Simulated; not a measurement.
A periodic model of amorphous silicon carbide (Si60C36): The frame is taken from the quench, at a set temperature of 300 K (mean kinetic temperature of the stretch 358 K), run with the CHGNet potential and a short-range wall. The volume is set by the preparation, not predicted. It is a model cell: composition and starting density were chosen by hand, and all elements were melted together. Levels lie close to the Fermi energy in this frame, and no moments were tried. The stretch lasted under a few ps.

```
C3Si5
1.0
   11.04021     0.00000     0.00000
    0.00000    11.04021     0.00000
    0.00000     0.00000    11.04021
Si C
60 36
Cartesian
  0.43781   5.11270   0.82197
  9.48609  10.57853   8.47792
  7.70808   6.36953   4.88002
  3.62546   0.05347   6.06865
  0.23933   7.46491  10.99559
  9.50367   3.81610   0.71318
 10.34503  10.04711   4.08645
  6.90300   8.61053   1.52654
  7.58427   1.11246   2.22751
  2.94324   4.72548   1.19160
  4.64514   4.55349   5.33316
  4.07225   6.20890   9.61869
  1.67420  10.24945   3.94081
  8.37996  10.71812   6.39557
  0.35902   6.70908   8.83810
  0.71176   7.16385   6.06615
  9.46905   7.65696   1.62934
  6.27230   1.78252   5.47086
  2.08020   5.01574   9.03690
  7.27676   8.76741   5.70835
  7.70216   1.40074  10.67666
  2.26397   3.55472   6.67559
  3.62820   7.09320   1.84759
  3.35423   0.41866   1.30273
  9.89491   7.64274   4.84037
  7.82906   2.62579   7.84532
  5.82632  10.89518   7.90021
  4.31693   2.69897   7.78356
  6.17539   5.21151   3.52153
  7.76352   6.86814   8.99692
  5.72028   8.11291   8.56012
 10.53724   2.38509   2.66008
  6.49164  10.62464  10.07524
  9.39326   5.21955   8.53105
  1.47241   2.27293  10.66801
  0.59091   0.80134   1.41996
  9.00665   1.61239   4.25621
  2.88805   0.61195   8.99554
  3.34174   1.87798   4.26011
  2.87858   8.72699   7.84365
  5.51993   7.62391   3.13716
  9.55675   5.26408   3.69143
  8.48481   4.65931   6.34770
  7.90135   3.48309   2.44255
 10.12946  10.81151   0.09776
  1.15241   7.02485   3.03641
  7.79340   6.64383   0.36906
  3.34196   8.98122  10.55725
  8.79076  10.02035   1.99002
  0.21558   3.83026   4.49180
 10.20307   3.30541   7.44264
  9.07578   8.77416   9.93735
  0.74572   9.70146   8.57622
  5.13031   9.93768   0.71913
  0.54253   1.10646   6.08825
  6.03416   5.10501   0.29113
  4.54329   3.17957   1.45779
 10.93316   1.73833   8.97887
  5.36941   0.53238   3.09940
  1.85206   8.62695   1.37447
  6.31173   4.86261   8.46439
  1.93236   7.66996   4.70755
 10.32337   6.88860   3.10429
  8.81871   3.94353   9.93314
  2.01217   0.70215   5.10298
  6.21510   3.98029   9.73257
  0.54666   3.00083   6.19141
  5.02091   8.81566   5.91792
  3.95899   1.71739   2.53288
  6.78412   4.12414   7.21953
  1.91341   5.25842   2.75811
  1.91548  10.42631   2.03206
  0.34095   0.28228   7.83160
  6.19928   4.15177   1.92570
  4.23839   5.99493   0.42542
  3.97702   7.94046   9.13192
  1.07259   8.04714   7.61117
  2.98368   3.79538   4.86870
  1.88650   4.37867   3.95275
  9.94740   0.40382   5.29506
  7.55659   3.18511   9.69755
  9.42645   0.91840   9.87984
  5.71293   6.17613   8.51486
  3.58985   9.16495   6.08497
  3.22826   1.47265  10.65361
  5.66812   3.45359   6.39826
  7.16043   1.01878   6.96428
  4.90724   3.18749   9.58811
  1.74326   4.24318  10.83218
  4.85502   0.85017   4.83002
  2.61937   8.86716   4.99764
  5.76270   8.63814   4.70111
  4.21497   0.78282   7.62576
  5.95989   9.13951   7.07824
  4.41993   2.50687  10.72975
  2.42391   9.94945   9.30084
```

All values below come from PBE, scalar-relativistic without spin-orbit coupling (plane waves to 420 eV, PAW). Sampling: one k-point at (1/4, 1/4, 1/4); Fermi-Dirac width 0.05 eV; no spin polarisation. One k-point is coarse where levels lie close to the Fermi energy, as here: forces can move by some tenths of an eV/Å on a denser mesh.

Question: What static pressure (without the ions' kinetic part) does the frame have on this sampling and cutoff?

Answer: -0.91 GPa

Question: Give the forces on the atoms.

Answer: 
```tsv
atom	Fx	Fy	Fz
Si1	-0.49	0.26	0.13
Si2	-0.10	0.41	-0.41
Si3	1.04	0.18	0.85
Si4	-0.08	0.70	-1.45
Si5	-0.70	0.37	1.44
Si6	-0.40	0.29	-0.88
Si7	-0.75	-0.72	0.00
Si8	-0.32	-0.41	-0.23
Si9	-0.06	0.22	0.30
Si10	0.23	0.09	-0.73
Si11	0.30	0.99	-1.36
Si12	0.17	-0.55	-0.60
Si13	0.62	-0.17	0.37
Si14	1.79	1.22	-0.27
Si15	0.60	-0.78	-0.73
Si16	0.90	-0.98	-0.44
Si17	0.90	-0.04	-0.15
Si18	1.33	1.28	1.38
Si19	-0.23	-0.23	-0.20
Si20	1.21	-0.46	0.45
Si21	1.23	1.51	-0.56
Si22	0.66	0.58	1.45
Si23	1.25	0.49	-0.11
Si24	0.41	0.35	-0.31
Si25	-0.83	1.24	-1.11
Si26	0.18	-1.10	0.14
Si27	1.25	0.98	-0.65
Si28	0.27	-0.06	-1.19
Si29	-1.62	0.74	0.24
Si30	-0.41	0.81	0.61
Si31	1.07	-1.66	0.25
Si32	0.06	0.59	0.00
Si33	0.43	-1.06	-0.49
Si34	0.62	0.03	0.93
Si35	0.10	1.09	0.68
Si36	1.00	-0.37	0.32
Si37	-1.61	0.40	-0.63
Si38	0.62	0.82	0.49
Si39	-0.81	1.09	0.43
Si40	-0.13	-1.22	0.57
Si41	0.47	-0.45	0.53
Si42	-0.83	-0.53	-0.14
Si43	-0.92	0.70	-0.46
Si44	0.35	0.21	-0.33
Si45	-0.79	-1.60	0.06
Si46	0.52	0.01	0.50
Si47	-0.46	0.30	-0.42
Si48	0.78	-0.18	-0.04
Si49	0.84	-0.55	0.55
Si50	0.21	-0.18	-0.04
Si51	0.03	-0.27	0.10
Si52	0.27	0.44	0.10
Si53	-1.10	-0.08	0.19
Si54	-0.77	0.30	0.57
Si55	-1.63	-0.52	0.72
Si56	0.11	1.02	1.12
Si57	1.03	-1.39	1.69
Si58	-0.20	-0.19	1.09
Si59	0.35	-0.04	-1.43
Si60	-0.53	-0.11	-0.39
C61	-0.30	1.34	-0.59
C62	-0.29	0.08	0.20
C63	0.60	0.00	0.34
C64	0.19	0.75	0.97
C65	2.35	-0.57	-0.70
C66	-0.32	0.76	-1.02
C67	-1.02	-0.30	-0.11
C68	0.83	0.99	-1.18
C69	-0.06	0.14	-1.47
C70	0.71	-0.89	0.40
C71	0.49	0.09	-0.67
C72	0.16	0.87	-0.23
C73	-0.28	0.79	-0.65
C74	-1.28	-0.11	-0.42
C75	0.31	-0.51	0.32
C76	-0.70	0.91	0.24
C77	0.18	0.90	1.39
C78	-0.49	-0.01	-1.28
C79	0.90	-0.29	0.66
C80	-0.92	-0.74	0.55
C81	-0.07	-1.69	0.89
C82	-0.29	-0.10	-0.65
C83	0.25	-2.15	0.41
C84	-1.25	0.09	0.41
C85	1.63	0.51	0.04
C86	-0.75	-0.98	0.71
C87	-0.39	-0.26	0.31
C88	0.08	-1.87	0.81
C89	0.02	-1.02	-0.27
C90	-0.77	-0.48	1.40
C91	-0.97	-0.46	-2.16
C92	-2.00	-0.61	0.95
C93	-0.87	0.40	1.45
C94	-1.05	0.31	-1.11
C95	-1.12	-0.15	-1.69
C96	-0.93	0.45	-0.74
```
(forces in eV/Å)
